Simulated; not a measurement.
Take HgS in the zinc blende structure (space group F-43m, No. 216; a = 5.992 Å) as the base. Axes: x, y, z lie along the cube axes.

Level of theory: PBE/PAW, without spin-orbit coupling.

Strains are applied to the cell and any free atomic positions relax.

One change was made to it. Results:

| quantity | base | after |
|---|---|---|
| pressure (mean of the normal stresses, compression positive) | 0.0 GPa | 0.0 GPa |
| energy relative to the base (free energy F) | 0 meV/atom | +1.7 meV/atom |
| shortest interatomic distance | 259.4 pm | 259.5 pm |

### Question
Which of these changes matches the shifts?
A) tensor shear ε_xy = +0.29 %
B) tensor shear ε_xy = +0.57 %
C) tensor shear ε_xy = +1.43 %
D) tensor shear ε_xy = +2.00 %

### Answer
C, tensor shear ε_xy = +1.43 %. For comparison, the energy relative to the base in the other runs: tensor shear ε_xy = +0.57 % gives +0.3 meV/atom; tensor shear ε_xy = +2.00 % gives +3.3 meV/atom; tensor shear ε_xy = +0.29 % gives +0.1 meV/atom.

Stability against distortions was not tested. The final runs are not spin-polarised.
